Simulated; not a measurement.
AlSiCN (P3m1, No. 156; start mp-1227998) was calculated with HSE06 form with 35 % exact exchange (PAW).

Numerical settings: plane-wave cutoff 460 eV, 9×9×6 k mesh (along the axes of the cell as run), Fermi–Dirac smearing 0.01 eV, scalar-relativistic PAW data made under PBE.

Cell (relaxed with PBEsol):

```
AlCNSi
1.0
    3.09407     0.00000     0.00000
   -1.54703     2.67954     0.00000
    0.00000     0.00000     5.02683
Al Si C N
1 1 1 1
Direct
  0.33333   0.66667   0.50719
  0.66667   0.33333   0.99732
  0.33333   0.66667   0.10847
  0.66667   0.33333   0.63701
```

**Question.** Predict the band gap.

**Answer.** 
* **band gap**: 4.84 eV (on the SCF k mesh)

Note: cell and atoms aren't relaxed at this level (pressure -3.5 GPa).

Static lattice: no zero-point or thermal effects.

Computing time: roughly 4 core-minutes.

A start named mp-… is a Materials Project structure, which can be a computed phase never made.
